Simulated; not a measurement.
Consider this model of amorphous Si28C16N24 on rock-salt TiN (001). The frame is taken from a snapshot of dynamics held at 1440 K (mean kinetic temperature of the stretch 1484 K), run with the CHGNet potential and a short-range wall. N atoms were pushed apart under 1.9 Å during the dynamics, to hinder bonds among them. The film was packed at a set density and make-up, and crystal atoms are held in the hot stages. The stretch lasted under a few ps.

```yaml
crystal:
  lattice:
    - [9.00904, 0.00000, 0.00000]
    - [0.00000, 9.00904, 0.00000]
    - [0.00000, 0.00000, 20.62628]
  atoms:
    - { symbol: N, position: [0.19617, 0.17843, 0.98917] }
    - { symbol: N, position: [0.18098, 0.49517, 0.00460] }
    - { symbol: N, position: [0.20509, 0.84544, 0.00551] }
    - { symbol: N, position: [0.48935, 0.19080, 0.01078] }
    - { symbol: N, position: [0.52191, 0.51437, 0.02992] }
    - { symbol: N, position: [0.54469, 0.84839, 0.00074] }
    - { symbol: N, position: [0.83427, 0.19536, 0.00743] }
    - { symbol: N, position: [0.87667, 0.52778, 0.99482] }
    - { symbol: N, position: [0.85021, 0.85677, 0.00844] }
    - { symbol: N, position: [0.97210, 0.04812, 0.10777] }
    - { symbol: N, position: [0.01643, 0.35834, 0.11093] }
    - { symbol: N, position: [0.99359, 0.69692, 0.10835] }
    - { symbol: N, position: [0.32809, 0.00737, 0.10625] }
    - { symbol: N, position: [0.33588, 0.33667, 0.10444] }
    - { symbol: N, position: [0.34946, 0.68416, 0.11553] }
    - { symbol: N, position: [0.66463, 0.03932, 0.12138] }
    - { symbol: N, position: [0.66046, 0.33961, 0.11450] }
    - { symbol: N, position: [0.69266, 0.68729, 0.11690] }
    - { symbol: N, position: [0.17123, 0.17353, 0.22708] }
    - { symbol: N, position: [0.18022, 0.50099, 0.22026] }
    - { symbol: N, position: [0.19216, 0.85824, 0.22344] }
    - { symbol: N, position: [0.51975, 0.17437, 0.23320] }
    - { symbol: N, position: [0.53208, 0.49431, 0.22523] }
    - { symbol: N, position: [0.51507, 0.83153, 0.22492] }
    - { symbol: N, position: [0.83376, 0.17472, 0.23736] }
    - { symbol: N, position: [0.85509, 0.51278, 0.23155] }
    - { symbol: N, position: [0.85431, 0.87045, 0.22556] }
    - { symbol: N, position: [0.00411, 0.99691, 0.34755] }
    - { symbol: N, position: [0.01507, 0.34182, 0.34358] }
    - { symbol: N, position: [0.99759, 0.67168, 0.32262] }
    - { symbol: N, position: [0.35017, 0.99683, 0.34807] }
    - { symbol: N, position: [0.33792, 0.34934, 0.32821] }
    - { symbol: N, position: [0.34983, 0.67489, 0.32236] }
    - { symbol: N, position: [0.68518, 0.97313, 0.32960] }
    - { symbol: N, position: [0.70063, 0.32844, 0.33356] }
    - { symbol: N, position: [0.67503, 0.65543, 0.32483] }
    - { symbol: Ti, position: [0.02553, 0.99480, 0.01064] }
    - { symbol: Ti, position: [0.01531, 0.35594, 0.99930] }
    - { symbol: Ti, position: [0.03961, 0.67868, 0.00521] }
    - { symbol: Ti, position: [0.37135, 0.02045, 0.98420] }
    - { symbol: Ti, position: [0.34313, 0.35899, 0.98083] }
    - { symbol: Ti, position: [0.39019, 0.69260, 0.01979] }
    - { symbol: Ti, position: [0.66754, 0.01862, 0.01960] }
    - { symbol: Ti, position: [0.62437, 0.34169, 0.01229] }
    - { symbol: Ti, position: [0.73340, 0.67264, 0.01107] }
    - { symbol: Ti, position: [0.18839, 0.16920, 0.10023] }
    - { symbol: Ti, position: [0.16216, 0.52030, 0.10682] }
    - { symbol: Ti, position: [0.18496, 0.82026, 0.10051] }
    - { symbol: Ti, position: [0.47619, 0.16394, 0.11943] }
    - { symbol: Ti, position: [0.50738, 0.48175, 0.12726] }
    - { symbol: Ti, position: [0.51191, 0.84050, 0.11002] }
    - { symbol: Ti, position: [0.82677, 0.20377, 0.10687] }
    - { symbol: Ti, position: [0.85081, 0.51967, 0.12432] }
    - { symbol: Ti, position: [0.83149, 0.85212, 0.11555] }
    - { symbol: Ti, position: [0.00519, 0.00974, 0.22156] }
    - { symbol: Ti, position: [0.00674, 0.34869, 0.23472] }
    - { symbol: Ti, position: [0.00624, 0.68689, 0.22674] }
    - { symbol: Ti, position: [0.33298, 0.02739, 0.22682] }
    - { symbol: Ti, position: [0.33167, 0.35074, 0.21354] }
    - { symbol: Ti, position: [0.34965, 0.65509, 0.22101] }
    - { symbol: Ti, position: [0.67339, 0.01342, 0.23128] }
    - { symbol: Ti, position: [0.67671, 0.32138, 0.22769] }
    - { symbol: Ti, position: [0.69674, 0.66734, 0.22185] }
    - { symbol: Ti, position: [0.15622, 0.15828, 0.34469] }
    - { symbol: Ti, position: [0.15905, 0.49253, 0.31516] }
    - { symbol: Ti, position: [0.16689, 0.82985, 0.32893] }
    - { symbol: Ti, position: [0.52280, 0.13530, 0.34669] }
    - { symbol: Ti, position: [0.53718, 0.48058, 0.34143] }
    - { symbol: Ti, position: [0.52180, 0.80901, 0.32229] }
    - { symbol: Ti, position: [0.83416, 0.16090, 0.33632] }
    - { symbol: Ti, position: [0.83308, 0.48322, 0.34724] }
    - { symbol: Ti, position: [0.83497, 0.80867, 0.33992] }
    - { symbol: Si, position: [0.56471, 0.36754, 0.58642] }
    - { symbol: Si, position: [0.30993, 0.36599, 0.41369] }
    - { symbol: Si, position: [0.85835, 0.89546, 0.91969] }
    - { symbol: Si, position: [0.52268, 0.23563, 0.45572] }
    - { symbol: Si, position: [0.77990, 0.30753, 0.47546] }
    - { symbol: Si, position: [0.39006, 0.61692, 0.67205] }
    - { symbol: Si, position: [0.67827, 0.78431, 0.49998] }
    - { symbol: Si, position: [0.05179, 0.94518, 0.43496] }
    - { symbol: Si, position: [0.56531, 0.08515, 0.76829] }
    - { symbol: Si, position: [0.04325, 0.26087, 0.59150] }
    - { symbol: Si, position: [0.16623, 0.19864, 0.90564] }
    - { symbol: Si, position: [0.29227, 0.37407, 0.76275] }
    - { symbol: Si, position: [0.13586, 0.58676, 0.53974] }
    - { symbol: Si, position: [0.41620, 0.60975, 0.81643] }
    - { symbol: Si, position: [0.30021, 0.07730, 0.69104] }
    - { symbol: Si, position: [0.70353, 0.66716, 0.75533] }
    - { symbol: Si, position: [0.33103, 0.66179, 0.41185] }
    - { symbol: Si, position: [0.58028, 0.97660, 0.62322] }
    - { symbol: Si, position: [0.36558, 0.10746, 0.56400] }
    - { symbol: Si, position: [0.30055, 0.93808, 0.84107] }
    - { symbol: Si, position: [0.04942, 0.45178, 0.87593] }
    - { symbol: Si, position: [0.40348, 0.95467, 0.42570] }
    - { symbol: Si, position: [0.09142, 0.17221, 0.48079] }
    - { symbol: Si, position: [0.78427, 0.03123, 0.49630] }
    - { symbol: Si, position: [0.98668, 0.88749, 0.82867] }
    - { symbol: Si, position: [0.79578, 0.22501, 0.92763] }
    - { symbol: Si, position: [0.07937, 0.51429, 0.66043] }
    - { symbol: Si, position: [0.58459, 0.39717, 0.84166] }
    - { symbol: C, position: [0.03030, 0.95264, 0.70005] }
    - { symbol: C, position: [0.29844, 0.80731, 0.66201] }
    - { symbol: C, position: [0.08581, 0.10972, 0.69611] }
    - { symbol: C, position: [0.73736, 0.04313, 0.91139] }
    - { symbol: C, position: [0.11806, 0.75568, 0.85220] }
    - { symbol: C, position: [0.63622, 0.56526, 0.67729] }
    - { symbol: C, position: [0.26239, 0.37283, 0.89243] }
    - { symbol: C, position: [0.43736, 0.53464, 0.58677] }
    - { symbol: C, position: [0.90437, 0.16820, 0.53079] }
    - { symbol: C, position: [0.37599, 0.93862, 0.62829] }
    - { symbol: C, position: [0.07236, 0.65871, 0.90759] }
    - { symbol: C, position: [0.76007, 0.85364, 0.73530] }
    - { symbol: C, position: [0.59652, 0.01684, 0.87845] }
    - { symbol: C, position: [0.89973, 0.91270, 0.74800] }
    - { symbol: C, position: [0.13770, 0.82486, 0.67448] }
    - { symbol: C, position: [0.27448, 0.74440, 0.83337] }
    - { symbol: N, position: [0.13518, 0.03141, 0.84677] }
    - { symbol: N, position: [0.51476, 0.17259, 0.59598] }
    - { symbol: N, position: [0.21505, 0.20176, 0.54787] }
    - { symbol: N, position: [0.43494, 0.07003, 0.48519] }
    - { symbol: N, position: [0.65039, 0.37845, 0.92386] }
    - { symbol: N, position: [0.07010, 0.69304, 0.66831] }
    - { symbol: N, position: [0.05960, 0.44591, 0.58628] }
    - { symbol: N, position: [0.62028, 0.35349, 0.51463] }
    - { symbol: N, position: [0.96621, 0.27719, 0.90690] }
    - { symbol: N, position: [0.85053, 0.86155, 0.44760] }
    - { symbol: N, position: [0.35381, 0.60325, 0.55290] }
    - { symbol: N, position: [0.01285, 0.22088, 0.66748] }
    - { symbol: N, position: [0.60940, 0.60747, 0.83269] }
    - { symbol: N, position: [0.50433, 0.78461, 0.43566] }
    - { symbol: N, position: [0.67987, 0.48625, 0.63502] }
    - { symbol: N, position: [0.64268, 0.95660, 0.71574] }
    - { symbol: N, position: [0.19814, 0.80793, 0.43594] }
    - { symbol: N, position: [0.36952, 0.03140, 0.76938] }
    - { symbol: N, position: [0.38010, 0.40831, 0.84706] }
    - { symbol: N, position: [0.32068, 0.55252, 0.74111] }
    - { symbol: N, position: [0.66412, 0.91648, 0.55447] }
    - { symbol: N, position: [0.71128, 0.15210, 0.43285] }
    - { symbol: N, position: [0.46367, 0.03686, 0.89700] }
    - { symbol: N, position: [0.65035, 0.28198, 0.77384] }
```

All values below come from PBE, scalar-relativistic without spin-orbit coupling (plane waves to 420 eV, PAW). Sampling: a 2×2×1 Γ-centred mesh; Fermi-Dirac width 0.1 eV; no spin polarisation.

**Question.** What static pressure (without the ions' kinetic part) does the frame have on this sampling and cutoff?

**Answer.** 0.45 GPa

**Question.** Give the forces on the atoms.

**Answer.** 
```tsv
atom	Fx	Fy	Fz
N1	-1.46	-0.79	0.50
N2	0.88	1.84	2.18
N3	-0.29	0.18	-0.33
N4	0.38	-1.94	0.56
N5	-1.15	1.31	-2.26
N6	-1.50	-0.94	1.37
N7	-0.23	0.28	2.71
N8	-0.75	-0.84	1.50
N9	0.92	-0.59	0.09
N10	2.93	-2.46	1.00
N11	-1.40	-0.86	-0.22
N12	2.04	-1.43	1.15
N13	0.72	-1.04	1.15
N14	-0.21	0.72	1.87
N15	-0.03	-1.66	0.39
N16	0.55	-2.03	-0.67
N17	0.97	0.41	1.48
N18	-1.48	-1.22	-0.32
N19	-0.10	0.62	0.02
N20	-1.41	1.52	-0.88
N21	-1.59	-1.30	0.05
N22	-2.04	-0.43	-0.44
N23	-1.67	0.82	0.97
N24	-0.13	0.26	-0.20
N25	1.58	-0.59	-1.15
N26	-0.85	-0.86	-1.19
N27	-1.64	-3.65	-0.35
N28	0.57	-1.04	0.16
N29	-0.89	-0.78	-1.25
N30	1.52	-0.91	1.06
N31	-0.86	0.19	-1.62
N32	0.38	-0.68	-0.08
N33	-1.27	-1.36	1.10
N34	-1.03	0.97	-0.60
N35	-3.19	-0.24	-0.48
N36	0.92	-0.81	1.50
Ti37	0.62	0.91	0.45
Ti38	-0.45	0.60	2.59
Ti39	0.38	-0.62	-1.76
Ti40	-0.80	-1.17	1.56
Ti41	-0.72	0.15	2.84
Ti42	-1.15	-0.70	-1.59
Ti43	0.15	0.26	-0.55
Ti44	3.46	1.09	1.97
Ti45	-3.44	0.35	0.32
Ti46	-2.54	1.52	0.64
Ti47	1.23	-1.19	0.72
Ti48	-0.35	3.01	2.75
Ti49	2.76	0.57	-0.33
Ti50	-1.00	1.76	-1.88
Ti51	0.84	1.74	1.61
Ti52	1.36	-0.39	0.01
Ti53	0.57	0.16	-0.57
Ti54	1.63	1.65	0.37
Ti55	1.47	1.54	-0.32
Ti56	0.09	-1.50	-1.24
Ti57	1.12	0.25	-1.72
Ti58	0.43	-0.94	0.47
Ti59	1.38	-2.49	1.39
Ti60	0.30	1.83	-0.12
Ti61	0.06	-1.41	-1.03
Ti62	-0.42	2.04	-0.04
Ti63	-0.88	0.78	-0.20
Ti64	0.59	2.03	-0.62
Ti65	0.50	1.44	2.49
Ti66	0.33	0.38	-1.26
Ti67	2.04	2.19	-3.04
Ti68	-1.40	0.16	-2.33
Ti69	0.97	1.47	0.05
Ti70	1.10	-0.27	0.44
Ti71	2.63	1.26	-0.46
Ti72	0.34	2.38	0.12
Si73	-0.97	-0.13	3.47
Si74	0.35	1.14	0.92
Si75	0.67	-1.76	0.96
Si76	-0.76	0.27	0.93
Si77	3.53	2.32	-0.39
Si78	0.77	1.97	-0.83
Si79	-0.09	-5.14	-2.79
Si80	-0.81	-2.63	0.35
Si81	0.47	1.59	2.63
Si82	0.02	-1.76	-1.35
Si83	-2.73	-2.72	-2.59
Si84	-1.17	-2.20	-0.39
Si85	0.58	1.06	-1.53
Si86	-1.80	-0.04	0.34
Si87	0.39	0.32	2.71
Si88	0.39	-1.51	0.46
Si89	0.45	0.07	1.40
Si90	-0.98	1.61	2.60
Si91	-1.56	-3.70	-1.38
Si92	2.14	3.20	-2.37
Si93	1.10	0.94	-1.28
Si94	-1.17	-3.55	1.05
Si95	0.68	-0.43	-1.47
Si96	0.17	-1.41	-0.72
Si97	0.03	2.57	-0.78
Si98	-2.00	0.83	-1.24
Si99	-0.17	-1.13	3.68
Si100	2.03	-1.79	-0.18
C101	0.58	0.79	1.37
C102	-0.02	2.72	-1.97
C103	-0.04	-2.58	-2.63
C104	-4.28	0.42	-0.96
C105	2.68	-5.15	2.29
C106	-1.03	3.20	4.22
C107	-0.44	0.23	-1.39
C108	0.07	-2.67	3.59
C109	1.46	2.46	-0.15
C110	-0.64	-0.45	0.56
C111	-0.37	0.26	-2.78
C112	-1.59	1.31	-0.11
C113	1.16	1.27	-3.50
C114	2.82	-0.40	-1.22
C115	-1.22	-1.13	1.42
C116	-0.62	0.71	1.32
N117	-0.21	2.12	2.30
N118	3.63	2.84	3.63
N119	-3.97	0.96	0.60
N120	-0.47	1.54	1.58
N121	1.16	-2.01	-3.61
N122	-0.41	1.53	-0.87
N123	-0.52	0.82	-1.78
N124	0.39	-0.70	-5.46
N125	3.91	1.93	-1.70
N126	-0.46	1.65	1.56
N127	-3.93	1.74	-4.22
N128	0.28	-1.05	2.50
N129	-1.42	-0.90	-2.31
N130	-1.11	0.73	-0.86
N131	1.53	-3.62	-2.30
N132	0.55	-0.34	-3.68
N133	0.78	1.15	-1.16
N134	1.86	0.78	-0.34
N135	0.14	1.25	-1.48
N136	1.94	0.27	1.74
N137	1.85	2.79	0.03
N138	-0.77	-1.18	0.64
N139	-2.61	-1.94	0.36
N140	-2.63	-0.87	2.06
```
(forces in eV/Å)
